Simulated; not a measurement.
# CdS, response to strain

Consider CdS in the zinc blende structure (space group F-43m, No. 216).

```xyz
2
Lattice="0.0000 2.9633 2.9633 2.9633 0.0000 2.9633 2.9633 2.9633 0.0000" Properties=species:S:1:pos:R:3 pbc="T T T"
Cd     0.0000     0.0000     0.0000
S      1.4817     1.4817     1.4817
```

Cartesian axes are those of the cell as printed.

Strains are applied to the cell and any free atomic positions relax; under biaxial strain the out-of-plane vector relaxes too.

All numbers come from plane-wave PAW DFT at the PBE level (unnamed code 420 eV), spin-orbit coupling left out.

| biaxial strain, plane normal [001], relaxed out of plane (%) | band gap (eV) |
|---|---|
| 0 | 1.04 |
| 0.5 | 1.01 |
| 1 | ? |
| 1.5 | 0.96 |
| 2 | 0.93 |
| 2.5 | 0.90 |
| 3 | 0.88 |

Fit E_g = E₀ + Dε (ε in %) to the rows shown and predict the withheld row.

Least squares on the printed values gives E₀ = 1.04 eV, D = -53.9 meV per % of strain (largest residual 0.00 eV); this predicts 0.98 eV, and the run gives 0.98 eV, in agreement.

Whether these cells are dynamically stable was not tested.
